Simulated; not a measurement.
Start of a relaxation of (ZnSe)7/(CuI)7 zinc blende (110) superlattice on ZnSe:

```yaml
crystal:
  lattice:
    - [4.05397, 0.00000, 0.00000]
    - [0.00000, 5.73216, 0.00000]
    - [0.00000, 0.00000, 29.80655]
  atoms:
    - { symbol: Zn, position: [0.00000, 0.00000, 0.00000] }
    - { symbol: Se, position: [0.50000, 0.25000, 0.00000] }
    - { symbol: Zn, position: [0.50000, 0.50000, 0.06800] }
    - { symbol: Se, position: [0.00000, 0.75000, 0.06800] }
    - { symbol: Zn, position: [0.00000, 0.00000, 0.13601] }
    - { symbol: Se, position: [0.50000, 0.25000, 0.13601] }
    - { symbol: Zn, position: [0.50000, 0.50000, 0.20401] }
    - { symbol: Se, position: [0.00000, 0.75000, 0.20401] }
    - { symbol: Zn, position: [0.00000, 0.00000, 0.27202] }
    - { symbol: Se, position: [0.50000, 0.25000, 0.27202] }
    - { symbol: Zn, position: [0.50000, 0.50000, 0.34002] }
    - { symbol: Se, position: [0.00000, 0.75000, 0.34002] }
    - { symbol: Zn, position: [0.00000, 0.00000, 0.40803] }
    - { symbol: Se, position: [0.50000, 0.25000, 0.40803] }
    - { symbol: Cu, position: [0.50000, 0.50000, 0.47946] }
    - { symbol: I, position: [0.00000, 0.75000, 0.47946] }
    - { symbol: Cu, position: [0.00000, 0.00000, 0.55431] }
    - { symbol: I, position: [0.50000, 0.25000, 0.55431] }
    - { symbol: Cu, position: [0.50000, 0.50000, 0.62916] }
    - { symbol: I, position: [0.00000, 0.75000, 0.62916] }
    - { symbol: Cu, position: [0.00000, 0.00000, 0.70401] }
    - { symbol: I, position: [0.50000, 0.25000, 0.70401] }
    - { symbol: Cu, position: [0.50000, 0.50000, 0.77887] }
    - { symbol: I, position: [0.00000, 0.75000, 0.77887] }
    - { symbol: Cu, position: [0.00000, 0.00000, 0.85372] }
    - { symbol: I, position: [0.50000, 0.25000, 0.85372] }
    - { symbol: Cu, position: [0.50000, 0.50000, 0.92857] }
    - { symbol: I, position: [0.00000, 0.75000, 0.92857] }
```

Calculation: PBE (plane waves to 420 eV, PAW). Spin–orbit coupling is left out. Its k-point mesh 6×4×1, Fermi–Dirac width 0.01 eV.

Held fixed: cell quantities a, b, angles; free forces relaxed under 0.02 eV/Å.

Task: What does it relax into, and how much energy is released?

Result: The energy falls by 0.676 eV, and the end has space group Pmm2, which the start had and the run cannot lower.

```yaml
crystal:
  lattice:
    - [4.05397, 0.00000, 0.00000]
    - [0.00000, 5.73216, 0.00000]
    - [0.00000, 0.00000, 30.09018]
  atoms:
    - { symbol: Zn, position: [0.00000, 0.01708, 0.00674] }
    - { symbol: Se, position: [0.50000, 0.25274, 0.00052] }
    - { symbol: Zn, position: [0.50000, 0.49455, 0.06841] }
    - { symbol: Se, position: [0.00000, 0.74441, 0.06965] }
    - { symbol: Zn, position: [0.00000, 0.99644, 0.13695] }
    - { symbol: Se, position: [0.50000, 0.24642, 0.13643] }
    - { symbol: Zn, position: [0.50000, 0.49506, 0.20401] }
    - { symbol: Se, position: [0.00000, 0.74537, 0.20401] }
    - { symbol: Zn, position: [0.00000, 0.99644, 0.27108] }
    - { symbol: Se, position: [0.50000, 0.24642, 0.27159] }
    - { symbol: Zn, position: [0.50000, 0.49455, 0.33962] }
    - { symbol: Se, position: [0.00000, 0.74441, 0.33838] }
    - { symbol: Zn, position: [0.00000, 0.01708, 0.40129] }
    - { symbol: Se, position: [0.50000, 0.25274, 0.40751] }
    - { symbol: Cu, position: [0.50000, 0.47241, 0.47407] }
    - { symbol: I, position: [0.00000, 0.75954, 0.47947] }
    - { symbol: Cu, position: [0.00000, 0.99119, 0.55389] }
    - { symbol: I, position: [0.50000, 0.26918, 0.55289] }
    - { symbol: Cu, position: [0.50000, 0.48906, 0.62843] }
    - { symbol: I, position: [0.00000, 0.76746, 0.62887] }
    - { symbol: Cu, position: [0.00000, 0.99038, 0.70401] }
    - { symbol: I, position: [0.50000, 0.26823, 0.70401] }
    - { symbol: Cu, position: [0.50000, 0.48906, 0.77960] }
    - { symbol: I, position: [0.00000, 0.76746, 0.77916] }
    - { symbol: Cu, position: [0.00000, 0.99119, 0.85413] }
    - { symbol: I, position: [0.50000, 0.26918, 0.85514] }
    - { symbol: Cu, position: [0.50000, 0.47241, 0.93396] }
    - { symbol: I, position: [0.00000, 0.75954, 0.92855] }
```
